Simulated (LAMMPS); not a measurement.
Molecular dynamics of a melt of Cu (fcc), 2048 atoms, cooled from 2040 K to 300 K at 1e+14 K/s, at zero pressure.

Method: classical MD, pair style eam/alloy, file CuNi.eam.alloy (LAMMPS).

```json
{
  "state_found": "mostly glassy, with about 22% of the atoms in solid-like (crystal-like) surroundings",
  "density": "8.52 g/cm³ (one sample)",
  "volume_per_atom": "12.4 Å³ (one sample)",
  "enthalpy_per_atom": "-3.383 eV (one sample)",
  "first peak of g(r)": "2.52 Å, height 4.6",
  "coordination_number": "12.9 (counted to 3.34 Å)",
  "most common Cu-Cu-Cu angle": "in the 3° bin centred on 58.5° (mean of all 96°)",
  "mean_frequency_of_the_velocity_spectrum": "4.6 THz",
  "energy above the crystal at 0 K": "0.075 eV/atom",
  "cost": "roughly 6 core-minutes"
}
```

Potential: file CuNi.eam.alloy of the LAMMPS distribution; its header cites Onat and Durukanoglu, J Phys Cond Matt, 26, 035404 (2014).

Caution: the cell keeps the atom count and shape of the starting crystal, which eases freezing.

```tsv
frequency (THz)	spectral density (1/THz)
0.05550	0.0059
0.2775	0.0111
0.4995	0.0211
0.7215	0.0328
0.9435	0.0451
1.166	0.0587
1.388	0.0740
1.610	0.0891
1.832	0.1017
2.054	0.1129
2.276	0.1245
2.498	0.1351
2.720	0.1430
2.942	0.1500
3.163	0.1587
3.385	0.1666
3.607	0.1693
3.829	0.1686
4.051	0.1693
4.274	0.1713
4.495	0.1714
4.717	0.1691
4.940	0.1653
5.162	0.1596
5.385	0.1545
5.607	0.1548
5.829	0.1591
6.050	0.1603
6.272	0.1550
6.495	0.1461
6.716	0.1373
6.938	0.1283
7.161	0.1158
7.383	0.0994
7.604	0.0824
7.826	0.0660
8.049	0.0491
8.271	0.0331
8.492	0.0214
8.715	0.0143
8.937	0.0099
9.159	0.0072
9.380	0.0056
9.602	0.0046
9.825	0.0039
10.05	0.0032
10.27	0.0026
10.49	0.0022
10.71	0.0020
10.93	0.0018
```

| q (1/Å) | number structure factor (the ripple at low q, with a value below zero, is numerical noise) |
|---|---|
| 0.6800 | 0.010 |
| 0.8800 | 0.018 |
| 1.080 | -0.005 |
| 1.280 | 0.008 |
| 1.480 | 0.027 |
| 1.680 | 0.004 |
| 1.880 | 0.020 |
| 2.080 | 0.070 |
| 2.280 | 0.060 |
| 2.480 | 0.270 |
| 2.680 | 1.17 |
| 2.880 | 2.40 |
| 3.080 | 2.87 |
| 3.280 | 2.16 |
| 3.480 | 1.11 |
| 3.680 | 0.540 |
| 3.880 | 0.424 |
| 4.080 | 0.410 |
| 4.280 | 0.424 |
| 4.480 | 0.522 |
| 4.680 | 0.709 |
| 4.880 | 0.977 |
| 5.080 | 1.26 |
| 5.280 | 1.43 |
| 5.480 | 1.43 |
| 5.680 | 1.35 |
| 5.880 | 1.24 |
| 6.080 | 1.09 |
| 6.280 | 0.900 |
| 6.480 | 0.737 |
| 6.680 | 0.663 |
| 6.880 | 0.684 |
| 7.080 | 0.777 |
| 7.280 | 0.920 |
| 7.480 | 1.08 |
| 7.680 | 1.20 |
| 7.880 | 1.24 |
| 8.080 | 1.21 |
| 8.280 | 1.13 |
| 8.480 | 1.05 |
| 8.680 | 0.980 |
| 8.880 | 0.921 |
| 9.080 | 0.875 |
| 9.280 | 0.850 |
| 9.480 | 0.857 |
| 9.680 | 0.901 |
| 9.880 | 0.975 |
| 10.08 | 1.05 |
| 10.28 | 1.11 |
| 10.48 | 1.13 |
| 10.68 | 1.11 |
| 10.88 | 1.07 |
| 11.08 | 1.02 |
| 11.28 | 0.974 |
| 11.48 | 0.942 |
| 11.68 | 0.923 |
| 11.88 | 0.923 |
